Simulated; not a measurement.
## A computed series for Sb: element substitutions

Base system: Sb in the A7 type structure (space group R-3m, No. 166; layered).

```
Sb
1.0
    2.16397     1.24937     3.78144
   -2.16397     1.24937     3.78144
    0.00000    -2.49874     3.78144
Sb
2
Cartesian
  0.00000   0.00000   2.64594
  0.00000   0.00000   8.69839
```

Each row replaces one element on all its sites; cell and atoms are relaxed.

Calculations: Kohn–Sham DFT with the r2SCAN+rVV10 functional, run with PAW and 500 eV plane waves, no spin-orbit coupling.

Before the change:

```
Property           Result
---------------  --------
Volume per atom  30.67 Å³
```

Problem. The aim is a volume per atom between 20.83 Å³ and 23.17 Å³. Which of these changes reaches it?
A) Sb → As
B) Sb → Cr
C) Sb → Te

Solution. A, Sb → As. It gives 21.92 Å³; Sb → Cr gives 11.59 Å³; Sb → Te gives 31.81 Å³. Changes not listed may reach it too

No phonon test of stability was made. As relaxed here, Cr is a hypothetical phase, not in the database extracts checked. For Te in this form, whether it has been made was not checked. Seeded moments were not kept for Sb → Cr. The final runs are not spin-polarised. Cr and Te changed shape or symmetry markedly on relaxing and may have left the parent's structure type. This is not the structure that Te has at room temperature and ambient pressure.
